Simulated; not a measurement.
S on the Ta site in bcc Ta (start: the Ta site; 54-site cell, 4×4×4 shifted sampling), impurity bounded by its compound with the host (Δμ(Ta) = 0.00 eV, Δμ(S) = -1.61 eV, bounded by TaS2 (R3m); only phases computed here count, gases as isolated molecules at 0 K). Method: PBE, PAW (plane waves to 420 eV). In charge state 0 (not spin-polarised) the formation energy is 1.91 eV. The crystal has 5.47 × 10^22 Ta sites per cm³. Reference phases: bcc Ta, S8 molecule in a box. The relaxation kept the symmetry of the site.

Task: Estimate the equilibrium concentration at 1100 K in the dilute limit, leaving out vibrational entropy and degeneracy.

Result: kT = 0.0948 eV; c = N exp(−E_f / kT) = 5.47 × 10^22 × exp(−20.2) ≈ 10 × 10^13 cm^-3. An error of 0.2 eV in E_f moves this by a factor of 8.
